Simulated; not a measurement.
Results of PBE0 form with 10 % exact exchange (PAW) for SnC (model structure, from the zincblende type, F-43m, No. 216).

Numerical settings: plane-wave cutoff 460 eV, 8×8×8 k mesh, Fermi–Dirac smearing 0.01 eV, scalar-relativistic PAW data made under PBE.

Cell (relaxed with PBEsol):

```yaml
crystal:
  lattice:
    - [0.00000, 2.51701, 2.51701]
    - [2.51701, 0.00000, 2.51701]
    - [2.51701, 2.51701, 0.00000]
  atoms:
    - { symbol: C, position: [0.75000, 0.75000, 0.75000] }
    - { symbol: Sn, position: [0.00000, 0.00000, 0.00000] }
```

**Question.** Estimate the band gap that the calculation returns.

**Answer.** 
* **band gap**: 1.35 eV (on the SCF k mesh)

Note: the cell keeps the symmetry of its start, so it can be a saddle point; cell and atoms aren't relaxed at this level (pressure 2.2 GPa).

Spin–orbit coupling is not included.

Static lattice: no zero-point or thermal effects.

A model structure was made by putting elements into a prototype or built by hand; it is no filed structure, need not be a known phase, and can be a saddle point held by its symmetry.

The program is a first-principles code.
